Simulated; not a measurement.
# Effect of biaxial strain −2.08 %, plane normal [111], relaxed out of plane on HgSe

Start from HgSe in the zinc blende structure (space group F-43m, No. 216; a = 6.260 Å). Axes: x, y, z lie along the cube axes.

Perturbation: biaxial strain −2.08 %, plane normal [111], relaxed out of plane (Cartesian); in-plane vectors clamped, the third vector and the atoms free.

Computed with Kohn–Sham DFT with the PBE functional, run with PAW and 420 eV plane waves, no SOC. Γ-centred 13×13×13 mesh, Fermi–Dirac width 0.05 eV.

- Space group = R3m (No. 160) (base F-43m (No. 216))
- Shortest interatomic distance = 268.9 pm (base 271.1 pm)
- Energy relative to the base (free energy F) = +6.4 meV/atom
- Pressure (mean of the normal stresses, compression positive) = 1.1 GPa (base 0.0 GPa)
- Band gap = zero (base zero)
- Out-of-plane strain = +1.73 % (rough)
- Mean in-plane stress (compression positive) = +1.6 GPa (rough)

Final structure (turned so that z lies along the plane normal):

```yaml
crystal:
  lattice:
    - [4.33441, 0.00000, 0.00000]
    - [2.16720, 3.75371, 0.00000]
    - [2.16720, -1.25124, 3.67660]
  atoms:
    - { symbol: Hg, position: [0.00594, 0.99703, 0.99109] }
    - { symbol: Se, position: [0.49406, 0.75297, 0.25891] }
```

Without a gap, meshes like the base's 13×13×13 leave anisotropic stresses uncertain by several tenths of a GPa, and small strain energies with them. Spin-orbit coupling, missing from the scalar runs, can matter with Hg. Whether these cells are dynamically stable was not tested. All final runs are without spin polarisation. The zero or small gap of HgSe can change with the level of theory.
